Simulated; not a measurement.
**A self-consistent single point of Ni3Si (P4mm, 4 atoms in the cell) with the unnamed code**

Level of theory: PBE (plane waves, PAW; the unnamed code).

Input as run:

Unnamed-code input:
```yaml
crystal:
  lattice:
    - [3.527550, 0.000000, 0.000000]
    - [0.000000, 3.527550, 0.000000]
    - [0.000000, 0.000000, 3.527550]
  atoms:
    - { symbol: Si, position: [0.000000, 0.000000, 0.014174] }
    - { symbol: Ni, position: [0.000000, 0.500000, 0.500000] }
    - { symbol: Ni, position: [0.500000, 0.000000, 0.500000] }
    - { symbol: Ni, position: [0.500000, 0.500000, 0.000000] }
basis:
  ecutwfc: 420.0 eV
kpoints:
  mp_grid:
    grid: [9, 9, 9]
hamiltonian:
  xc: pbe
  pseudopotentials:
    kind: paw
scf:
  occupations:
    method: gaussian
    width: 0.1 eV
output:
  forces: true
  eigenvalues: true
  stress: true
```

Output (repeated stretches shortened):

```
WARN dft: RAYON_NUM_THREADS=1 ignored (pool sized by the plan → 1); use --threads N
Pseudopotentials: kind: paw
Pseudopotential: Si, paw, valence charge 4
Pseudopotential: Ni, paw, valence charge 18
Crystal: 4 atoms, lattice volume = 43.895 Å³
Basis set: ecut = 420 eV, 847 PW (Γ), exchange–correlation on 48×48×48 points (8 copies of the dense FFT grid, shifted against one another)
Bands: 35, of which v1, the nominal top of the filled ones, is band 29 counted from 1 (28 counted from 0)
Symmetry: 8 space group operations
Space group: P4mm (ITA 99), of the structure as read, at distance tolerance 3.5e-5 Å
k-points: 75 of 729 (time reversal used)
Initial density: superposition of atomic densities (neutral atoms: chi_scale 0, normalization atom), corrected by the library's trained network
Initial wavefunctions: pseudopotential atomic-orbital guess
Eigensolver: davidson
Functional: x = pbe(κ = 0.804, μ = 0.2195149727645171), c = pbe(β = 0.06672455060314922)
SCF iter   1: F=—  HF=-18156.791190 eV  |F-HF|=—  |Δ(HF+E_count)|=         —  Δρ=3.44e-3  dr2=5.21e-3  ethr=1.77e-3  ⟨swp⟩=5.1  Hψ=9332  notcnv=0
all-band conjugate gradients solve this SCF's bands
preconditioner: auto → Kerker (q_TF=auto, 2.858 Å⁻¹)
SCF iter   2: F=—  HF=-18156.791230 eV  |F-HF|=—  |Δ(HF+E_count)|=   4.06e-5  Δρ=1.89e-3  dr2=1.84e-3  ethr=8.99e-6  ⟨swp⟩=2.0  Hψ=5064  notcnv=0
SCF iter   3: F=—  HF=-18156.790895 eV  |F-HF|=—  |Δ(HF+E_count)|=   3.36e-4  Δρ=9.18e-4  dr2=3.85e-4  ethr=3.17e-6  ⟨swp⟩=2.4  Hψ=3525  notcnv=0
SCF iter   4: F=—  HF=-18156.790823 eV  |F-HF|=—  |Δ(HF+E_count)|=   7.14e-5  Δρ=2.99e-4  dr2=5.59e-5  ethr=6.63e-7  ⟨swp⟩=1.9  Hψ=3326  notcnv=0
SCF iter   5: F=—  HF=-18156.790720 eV  |F-HF|=—  |Δ(HF+E_count)|=   1.03e-4  Δρ=7.09e-5  dr2=1.69e-6  ethr=9.64e-8  ⟨swp⟩=2.0  Hψ=3290  notcnv=0
SCF iter   6: F=-18156.790720 eV  HF=-18156.790720 eV  |F-HF|=5.53e-8  |Δ(HF+E_count)|=   7.11e-8  Δρ=1.41e-5  dr2=9.04e-8  ethr=1.72e-10  ⟨swp⟩=6.5  Hψ=12762  notcnv=0
SCF 1 converged in 6 iterations: F = -18156.790720 eV  dr2 = 9.04e-8
SCF converged after 6 iterations
Free energy (F): -18156.790720 eV
Harris-Foulkes:  -18156.790720 eV  (|F-HF|=5.53e-8)
Internal energy: -18156.780015 eV  (E = F + TS)
E sigma→0 (E₀):  -18156.785368 eV
Entropy (-TS):   -0.010704 eV (-2.676 meV/atom)
Fermi energy:    17.119060 eV
--- Per-component energies (eV) ---
  E_band       = -864.638920
  E_kinetic    = 894.310762
  E_local      = -11711.960711  (includes V_loc(G=0)·N_el)
  E_nonlocal   = 1932.425727
  E_hartree    = 4991.361628
  E_xc         = -312.408125
  E_vxc        = -378.716630  (∫ρ·V_xc dr)
  E_paw        = -5404.448910  (= ΣΔE_a)
  E_vpaw       = -1583.409896  (= ΣTr[D̂ρ^β])
  E_aug_tail   = 0.001657  (compensation charges beyond the density's cutoff)
  E_ewald      = -8546.062044
  E_smearing   = -0.010704  (= −TS)
  E_closure    = -0.000000  (closes the sum)
  Σ components = -18156.790720   (vs F -18156.790720, Δ=0.00e0)
--- Forces (eV/Å), atoms counted from 1 ---
  atom   1  Si    -0.00000000     0.00000000    -0.22885632
  atom   2  Ni     0.00000000     0.00000000     0.12341599
  atom   3  Ni     0.00000000     0.00000000     0.12341599
  atom   4  Ni     0.00000000     0.00000000    -0.01796405
  max |Σ_I F_I| component: 1.16e-5 eV/Å
--- Stress (GPa, compression-positive) ---
       -3.597147       0.000000      -0.000000
        0.000000      -3.597147       0.000000
       -0.000000       0.000000      -3.545340
  P = ⅓ Tr σ = -3.5799 GPa (-35.799 kbar)
  The stress holds the Pulay correction. Without it, at fixed plane waves, as pw.x and ABINIT print it: P = -3.6302 GPa
--- Band table (eV; the first three rows and the last of 75) ---
  k-point 0: bands = ["-86.0311", "-85.9990", "-85.9972", "-46.4996", "-46.4996", "-46.4996", "-46.4483", "-46.4478", "-46.4478", "-46.2904", "-46.2904", "-46.2889", "5.2699", "12.3022", "13.1254", "13.1379", "13.6449", "13.6449", "13.6473", [...]
  k-point 1: bands = ["-86.0303", "-85.9990", "-85.9980", "-46.4975", "-46.4975", "-46.4968", "-46.4484", "-46.4484", "-46.4484", "-46.2921", "-46.2919", "-46.2919", "5.4122", "12.3152", "12.9215", "13.2385", "13.6303", "13.6303", "13.6882", [...]
  k-point 2: bands = ["-86.0278", "-86.0004", "-85.9990", "-46.4920", "-46.4920", "-46.4894", "-46.4502", "-46.4502", "-46.4489", "-46.3007", "-46.2956", "-46.2956", "5.8283", "11.8053", "12.7968", "13.5198", "13.5769", "13.5769", "13.8020", [...]
  k-point 74: bands = ["-86.0103", "-86.0095", "-86.0071", "-46.5230", "-46.5204", "-46.5201", "-46.4408", "-46.4012", "-46.3987", "-46.3983", "-46.2613", "-46.2600", "8.9958", "12.3757", "12.7746", "12.7897", "13.5278", "13.5484", "13.7336", [...]
```

The run converged in 6 iterations.

The starting cell has typed, rounded lattice constants, without a prior relaxation at this level. Its lattice was rescaled by up to half a per cent. One atom was moved a little off its site on purpose. Spin polarisation is off. With a pressure of about -4 GPa the cell is away from its equilibrium volume at this level. The unnamed code's pressure includes its estimate of the finite-basis (Pulay) stress.
